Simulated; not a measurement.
Adsorption energy and surface dipole of OH on the 1x1 (10-10) surface of wurtzite AlN (cut with top plane Al + N), one in a 2x1 cell, started at the site 'top N' but bound through O to a surface Al (1.73 Å) in the structure used here, worked from the runs' numbers; total energies count from the potentials' own zero.

The numbers are results of RPBE, at the PBE geometry (plane waves to 420 eV, PAW), not measurements.

Set-up: 34 atoms, 8.9 Å thick at the start under the adsorbate (thin: gaps and levels are the slab's own); mesh 3x4x1; 0.01 eV smearing; dipole correction on; single point; no symmetry held, on the structure that PBE left; spin-polarised, ending with about 1.0 μB a cell; orders that need a larger cell were not tried, no spin-orbit, no U, no dispersion correction. The program's check for a lower electronic state was not made.

```json
[
 {"quantity": "slab with the adsorbate", "value": "-15435.662 eV"},
 {"quantity": "clean slab, same cell and mesh", "value": "-14850.150 eV"},
 {"quantity": "reference, H2O(g) − ½ H2(g)", "value": "-585.347 eV"},
 {"quantity": "area of the cell", "value": "31.42 Å²"},
 {"quantity": "change of the step from the bottom to the top vacuum level", "value": "0.619 eV"}
]
```

Problem. What is the adsorption energy against this reference?

Solution. E(slab + adsorbate) − E(slab) − E(reference) = -0.16 eV, so in this state the adsorbate is more stable than in the reference, at a coverage of 3.18 a nm².

Problem. What dipole does adsorption add to the slab along the outward normal (Helmholtz relation, ε₀ = 0.005526 e/(V·Å))?

Solution. p = −ε₀·A·ΔV = -0.107 e·Å = -0.52 D; its negative end points to the vacuum, which raises the vacuum level.
